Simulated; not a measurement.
A periodic model of amorphous Hf$_{18}$O$_{39}$Al$_{2}$:

```
Al2Hf18O39
1.0
    8.91425     0.32062    -0.04257
    0.32062     8.89227     0.24213
   -0.04257     0.24213     9.39635
Hf O Al
18 39 2
Cartesian
  4.46603   9.08489   7.91595
  4.22116   7.67639   4.83680
  6.13391   4.95007   4.97767
  0.30312   3.27998   4.08535
  3.66892   4.80595   2.86232
  8.85283   5.52415   6.75662
  0.99245   2.06778   7.99594
  8.33723   8.54279   8.61787
  0.70167   4.43238   0.78241
  8.60416   0.94482   1.91918
  3.80722   2.92958   0.09793
  2.66618   6.63659   8.39159
  5.65845   5.99866   8.53342
  3.05967   3.95878   6.06610
  6.59351   3.59072   1.78520
  5.47166   1.58160   4.05329
  7.56399   6.73917   2.65986
  9.11207   9.00961   5.43056
  0.97769   3.20655   6.11848
  1.92882   5.58421   6.73064
  0.46760   1.32176   3.91240
  2.31157   3.82488   4.01510
  4.29690   7.09056   0.26789
  3.93551   4.85478   8.01869
  8.87601   4.20981   8.33174
  8.72954   3.32012   1.97298
  2.11153   7.77006   4.84194
  8.65038   1.14506   6.93147
  8.63726   1.43955   9.31061
  4.32682   7.15215   7.08236
  8.83469   8.13989   3.51270
  6.19675   6.98535   4.34035
  6.69553   1.58284   2.20581
  7.48388   5.45011   0.93341
  8.61442   7.51633   6.74434
  6.92019   0.66702   4.87979
  8.29348   5.35502   4.79939
  7.83582   8.13789   1.26804
  1.81936   2.62400   0.37861
  4.48409   3.03050   2.15533
  2.44462   8.67279   8.11602
  6.40321   8.14413   8.30987
  1.94376   8.56729   1.92558
  3.12187   2.37169   7.51105
  4.08908   0.84857   0.22714
  3.43890   6.82780   2.82388
  4.31936   0.54071   5.63853
  2.79269   4.85622   0.94751
  0.69154   6.50562   9.03709
  5.75566   5.19371   2.77481
  6.69268   5.36180   6.93845
  4.84101   3.22191   5.25395
  0.70340   5.67048   2.56237
  5.73566   4.00090   9.36045
  4.08620   5.51932   4.96624
  7.03916   3.33842   4.03116
  4.60011   9.04554   3.25376
  3.79212   8.43629   1.69220
  1.65278   7.23280   3.14973
```

Methods: PBE, scalar-relativistic without spin-orbit coupling; r2SCAN, scalar-relativistic without spin-orbit coupling; HSE06, scalar-relativistic without spin-orbit coupling. Neutral PBE cell, which sets geometry, pressure and energy: sampling: a 2×2×2 Γ-centred mesh; Fermi-Dirac width 0.02 eV; no spin polarisation. Exact exchange is cut at the faces of this 9 Å cell, which leaves hybrid gaps a finite-size error.

Preparation: random packing, a CHGNet melt and quench, and a DFT relaxation. O atoms were pushed apart during the dynamics, to hinder bonds among them. The hot cell started wider than the set density and was brought back towards it in steps. It is the lowest in DFT energy of 2 quenches. It is a model cell: composition and starting density were chosen by hand, and all elements were melted together. No dispersion term was used. The quench was far faster than any real one, so the model tends to hold more defects than a real film. A cell of this size samples the disorder only roughly. Volume and shape were free in the relaxation.

Task: Give the pressure, the energy against reference phases and the spacing of the highest filled and lowest empty levels.

Result: 
The pressure on a 2×2×2 Γ-centred mesh is 0.4 kbar. The largest force and stress component on that mesh (the relaxation ran on the zone centre alone) comes out as 0.11 eV/Å and 0.1 GPa, the energy relative to monoclinic HfO2 + corundum (lowest mix at this level among the phases computed, not always the ambient ones) is 0.166 eV/atom and the level gap on a 2×2×2 Γ-centred mesh (PBE) is 3.59 eV. The level gap at the zone centre (PBE) comes out as 3.70 eV and the level gap at the zone centre (r2SCAN) is 4.13 eV. The level gap at the zone centre (HSE06) is 5.23 eV. The distance between the nearest levels spread over more than a fifth of the atoms or a third of the atoms of their main element (six at least) (PBE, zone centre) is 3.92 eV.

Task: At PBE and the zone centre, how localised are the states just below and above the Fermi level (participation number: the atoms over which a state spreads)?

Result: The highest filled state is spread over 4.8 atoms' worth, largest on O32, with weights by element (charge in smoothed Voronoi cells) O 0.94, Hf 0.06, Al 0.00. The lowest empty state is spread over 14.4 atoms' worth, largest on Hf17, with weights by element (charge in smoothed Voronoi cells) Hf 0.59, O 0.41, Al 0.01.

At PBE the levels at the filled edge of the gap are localised (band-tail or defect states).

Bonds are counted up to Hf-Hf 3.34 Å, Hf-O 2.80 Å, Hf-Al 3.00 Å, O-O 1.58 Å, O-Al 2.24 Å, Al-Al 2.66 Å. Two cations that share two anions don't count as bonded, nor two that share one unless they lie closer than Hf-Hf 3.25 Å, Hf-Al 2.92 Å, Al-Al 2.59 Å.

Added carriers, by PBE, scalar-relativistic without spin-orbit coupling on the zone centre alone. Charged cells keep the cell fixed and stand in a uniform background, with no image correction, at a width of 0.01 eV; where the count is odd the moment is locked at 1 μB, unless the neutral cell bore moments. Each starts from the undistorted neutral geometry alone. PBE's self-interaction favours spread-out carriers, so it can miss traps that a hybrid finds.

Task: What happens at PBE when the cell takes an extra electron and the atoms relax?

Result: Relaxation lowers the charged cell by 0.46 eV. The largest moves are O34 0.17 Å, Hf4 0.15 Å, Hf17 0.12 Å, Hf13 0.11 Å. The level that holds the added charge spreads over 8.6 atoms' worth, most on Hf17 (weight 0.26): a partly localised carrier. Bonds formed: Hf4-O53. Made neutral again at that geometry, the cell lies +0.72 eV from the neutral start.

Task: What happens at PBE when the cell takes a hole and the atoms relax?

Result: Relaxation lowers the charged cell by 0.30 eV. The largest moves are O36 0.25 Å, O50 0.14 Å, O40 0.12 Å, O32 0.11 Å. The level that was emptied spreads over 3.5 atoms' worth, most on O32 (weight 0.45): a localised (trapped) carrier, which neighbours of that atom can share. No bond crosses its cut-off with a change of over 0.15 Å (metal-metal contacts aside). Made neutral again at that geometry, the cell lies +0.71 eV from the neutral start.
